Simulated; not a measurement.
Consider the following.

```yaml
crystal:
  lattice:
    - [2.68536, 0.00000, 0.00000]
    - [0.00000, 2.68536, 0.00000]
    - [0.00000, 0.00000, 2.68536]
  atoms:
    - { symbol: Ag, position: [0.00000, 0.00000, 0.00000] }
```

Computed with r2SCAN, rigid bands (plane waves, PAW, scalar-relativistic). Condition of this run: functional r2SCAN on the same cell. Geometry: cell and atoms relaxed with PBEsol.

### Question
For narrow interconnects the product ρ₀λ of bulk resistivity and mean free path ranks metals, the lower the better. What is it here?

### Answer
9.8 ×10⁻¹⁶ Ω·m².

### Question
And the Drude plasma energy and the root-mean-square Fermi velocity at 300 K?

### Answer
8.7 eV; 1.5e6 m/s.

A metal at this level (no band gap); rigid bands, thermally averaged at 300 K, both spins. Spin-orbit coupling is left out. τ is one relaxation time for all states; the product of resistivity and mean free path takes one path for all states instead.

Ag (Pm-3m) is not the form stable at room temperature and pressure; it is a metastable, high-pressure, high- or low-temperature or hypothetical form.
